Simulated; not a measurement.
Consider a 32-atom cell of (Ga,Si)(P,Si) started in the zinc blende structure, site fractions Ga 0.500, Si 0.500, P 0.500, Si 0.500, short-range order 0.00 among the nearest mixed sites of the first mixed sublattice (0 is random, a negative value favours unlike neighbours), space group P1 at the end. Its start:

```
CELL_PARAMETERS angstrom
     -5.49353     5.48827     5.49151
      5.48913    -5.49428     5.49312
      5.49372     5.49447    -5.49752
ATOMIC_POSITIONS crystal
  Ga 0.99996 0.24919 0.75296
  Si 0.99588 0.49814 0.49245
  Si 0.00095 0.74836 0.25842
  Si 0.24724 0.99700 0.74754
  Si 0.00244 0.00598 0.00149
  Ga 0.24819 0.24932 0.49910
  Si 0.24586 0.49443 0.25014
  Ga 0.49831 0.74722 0.74420
  Ga 0.24815 0.75166 0.00021
  Ga 0.50214 0.99806 0.50064
  Si 0.49615 0.25145 0.24055
  Ga 0.75126 0.50286 0.75209
  Ga 0.50226 0.49856 0.00309
  Si 0.75323 0.74676 0.49527
  Ga 0.75584 0.00701 0.25249
  Si 0.75343 0.24946 0.00678
  Si 0.24941 0.49647 0.00643
  Si 0.24503 0.74685 0.74038
  P  0.23794 0.99580 0.50248
  P  0.50116 0.24062 0.99517
  P  0.24892 0.25122 0.24381
  P  0.49612 0.49750 0.75163
  Si 0.50148 0.74128 0.48924
  P  0.76385 0.01254 0.00686
  Si 0.50034 0.01182 0.25423
  Si 0.74851 0.24915 0.75699
  Si 0.74563 0.49622 0.49000
  Si 0.99756 0.75974 0.01219
  P  0.76167 0.75219 0.25695
  Si 0.99842 0.99459 0.74769
  P  0.00284 0.26135 0.49673
  P  0.99983 0.49721 0.25179
```

The mixing enthalpy is taken against the end members in the zinc blende type, relaxed in the same cell and mesh.

Values marked by level come from PBE (plane waves to 420 eV, PAW); HSE06 (plane waves to 420 eV, PAW). Geometries and values that name no level are of the first. No spin–orbit coupling; PBE gaps are too small against experiment. Its k-point mesh 3×3×3, Fermi–Dirac width 0.01 eV. HSE06 ran on meshes of its own (2×2×2); its edges and gaps are taken over the mesh and over extra points off it, mostly where PBE has its edges.

| end member | weight | volume per atom (Å³) | PBE gap (eV) |
|---|---|---|---|
| GaP | 0.500 | 20.88 | 1.57 |
| Si | 0.500 | 20.46 | 0.61 |

**Question.** Predict the alloy's volume, bond lengths, mixing enthalpy and gap.

**Answer.** 
| Quantity | Result |
|---|---|
| volume per atom | 20.69 Å³ |
| Ga–Si bonds (within 1.22 times the sum of covalent radii) | 2.398 Å on average, from 2.360 to 2.469 (17) |
| P–Si bonds (within 1.22 times the sum of covalent radii) | 2.345 Å on average, from 2.277 to 2.432 (17) |
| Ga–P bonds (within 1.22 times the sum of covalent radii) | 2.419 Å on average, from 2.345 to 2.494 (15) |
| Si–Si bonds (within 1.22 times the sum of covalent radii) | 2.354 Å on average, from 2.318 to 2.397 (15) |
| mixing enthalpy per site of the first mixed sublattice | 250 meV |
| departure of the mean lattice parameter from Vegard's line | under 0.15 %, inside the noise of the relaxations |
| PBE gap over the mesh and listed points off it | 0.17 eV |
| HSE06 gap (2×2×2 mesh) | 0.71 eV |
